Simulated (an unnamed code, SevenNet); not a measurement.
For TaS2 (P6₃/mmc, No. 194, 6 atoms in the cell; start mp-1072086; a hypothetical stacking of trigonal-prismatic layers with sulfur directly above sulfur, not the measured 2H phase; undistorted), the machine-learned potential SevenNet-0 (trained on PBE and PBE+U data) gives:

```
Quantity                Value
-------------------  --------
lattice parameter a   3.348 Å
lattice parameter c  17.605 Å
```

Task: What does LDA in the unnamed code (PAW) give for the same quantities?

Result: 
- lattice constant a: 3.271 Å (shrinks by 2.3 %)
- lattice parameter c: 12.958 Å (drops by 26 %)

Changes are worked out from the printed values.

Unless a cell is named, each level is at its own relaxed cell (SevenNet-0 28.49, LDA 20.01 Å³/atom).

Levels without +SOC leave out spin–orbit coupling, which shifts energies and cells of such heavy elements.

Caveats: SevenNet-0 leaves the layers about as far apart as in the start (c = 17.585 Å), since the gap between them is wider than its neighbour cutoff and it sees no force across it, so its c is inherited from the start and no predicted equilibrium, while LDA pulls them together without describing dispersion either; the relaxation could not lower the start's symmetry, so the cell can be a saddle point above a distorted one (SevenNet-0, LDA). The unnamed code's density-functional and Hartree–Fock values are scalar-relativistic unless marked +SOC, with PAW data made under PBE.

A start named mp-… is a Materials Project structure, which need not be a measured phase.

The unnamed code is a quantum-chemistry and plane-wave program.
